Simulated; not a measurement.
# Worked sum: energy of one form of AlN over another

Subject: the energy of one form of AlN over another. The value is E(A) − E(B), in meV per atom.

A: AlN (zinc blende, F-43m), 2 atoms in the cell. Conventional cell: a = 4.403 Å, b = 4.403 Å, c = 4.403 Å, α = 90.00°, β = 90.00°, γ = 90.00°.

B: AlN (rock salt, Fm-3m), 2 atoms in the cell; this is a structure built by hand that this text hasn't matched to a measured one.
```yaml
crystal:
  lattice:
    - [0.00000, 2.03489, 2.03489]
    - [2.03489, 0.00000, 2.03489]
    - [2.03489, 2.03489, 0.00000]
  atoms:
    - { symbol: Al, position: [0.00000, 0.00000, 0.00000] }
    - { symbol: N, position: [0.50000, 0.50000, 0.50000] }
```

Method: PAW, neutral cells at 0 K with nuclei at rest, on structures from PBE. The program runs with its PAW set soft_1. Other levels take these structures. The lattices are those relaxed with PBE, so at other levels the solids can be strained, which adds to the spread. A dispersion term (D3(BJ), or D4 for r2SCAN) was computed beside these levels and is taken off wherever the name lacks it. No phonons were computed, so the higher form may be unstable once its symmetry is let go.

Total energies of the cells in eV, at zero smearing width. They compare only within one column; the weights balance every element.

```json
[
 {"cell": "A: AlN (zinc blende)", "atoms": "2", "weight": "+1", "PBE": "-924.21677", "r2SCAN+D4": "-928.65670"},
 {"cell": "B: AlN (rock salt)", "atoms": "2", "weight": "−1", "PBE": "-923.92060", "r2SCAN+D4": "-928.41898"}
]
```

PBE: (-924.21677) − (-923.92060) = -0.296 eV; dividing by 2 atoms gives -148 meV/atom.

r2SCAN+D4: (-928.65670) − (-928.41898) = -0.238 eV; dividing by 2 atoms gives -119 meV/atom.

What follows from the PBE value: Against the thermal energy at 300 K, k_BT = 25.9 meV, the difference of 148.1 meV per atom is 5.7 k_BT. To turn the order at 1000 K, where k_BT = 86.2 meV, the higher one would need 1.7 k_B per atom more entropy.
